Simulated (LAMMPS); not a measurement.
One boundary with several potentials: a symmetric tilt boundary about [001] in Al (fcc), boundary plane (750) of one grain on (7-50) of the other, Σ37.

Interatomic potentials used:
- EAM-type AlCu.eam.alloy: classical force field (static), pair style eam/alloy, file AlCu.eam.alloy (LAMMPS); Cai and Ye, Phys Rev B, 54, 8398-8410 (1996)
- EAM-type AlFe_mm.eam.fs: classical force field (static), pair style eam/fs, file AlFe_mm.eam.fs (LAMMPS); Mendelev, Srolovitz, Ackland and Han, J Mater Res 20, 208-218 (2005)
- EAM-type Al_jnp.eam: classical force field (static), pair style eam, file Al_jnp.eam (LAMMPS); Jacobsen, Norskov and Puska, Phys Rev B, 35, 7423 (1987)
- EAM-type Al_mm.eam.fs: classical force field (static), pair style eam/fs, file Al_mm.eam.fs (LAMMPS)
- EAM-type NiAlH_jea.eam.alloy: classical force field (static), pair style eam/alloy, file NiAlH_jea.eam.alloy (LAMMPS); Moody and Baskes, Modell Sim Mater Sci Eng, 3, 289-307 (1995)

Each row is the lowest-energy structure found from 60 starts. The cell was two lattice constants deep along [001] for AlCu.eam.alloy and Al_jnp.eam and one for the others, so the boundary structures can differ, and part of the spread in energy and excess volume may come from the cell.

| potential | energy | excess volume | lattice constant |
|---|---|---|---|
| EAM-type AlCu.eam.alloy | 0.351 J/m² | 0.26 Å | 4.050 Å |
| EAM-type AlFe_mm.eam.fs | 0.436 J/m² | 0.36 Å | 4.033 Å |
| EAM-type Al_jnp.eam | 0.490 J/m² | 0.21 Å | 3.988 Å |
| EAM-type Al_mm.eam.fs | 0.433 J/m² | 0.36 Å | 4.045 Å |
| EAM-type NiAlH_jea.eam.alloy | 0.241 J/m² | 0.44 Å | 4.050 Å |

Caution: the potential EAM-type AlFe_mm.eam.fs is made for dilute Fe in Al.

Caution: the potential EAM-type NiAlH_jea.eam.alloy is made for Ni, Ni3Al and hydrogen in them.
